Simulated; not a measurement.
MgTe: isotropic strain +0.68 %

Take MgTe in the wurtzite structure (space group P6_3mc, No. 186; a = 4.608 Å, c = 7.501 Å) as the base.

Perturbation: every lattice vector is stretched by 0.68 %, atoms relaxed at fixed cell.

Level of theory: PBE, PAW, cutoff 420 eV, spin-orbit coupling left out. Γ-centred 8×8×5 mesh, Fermi–Dirac width 0.05 eV.

| quantity | base | changed | shift |
|---|---|---|---|
| volume per atom | 34.49 Å³ | 35.20 Å³ | +0.71 Å³ |
| shortest interatomic distance | 2.818 Å | 2.837 Å | +0.019 Å |
| energy relative to the base (free energy F) | 0 meV/atom | +1.5 meV/atom | +1.5 meV/atom |
| pressure (mean of the normal stresses, compression positive) | 0.00 GPa | -0.66 GPa | -0.66 GPa |
| band gap (an upper bound: an edge found on the path is not a true extremum; both cells) | 2.37 eV | 2.28 eV | -0.09 eV |

With Te present, leaving out spin-orbit coupling can change the band edges. No phonon test of stability was made.
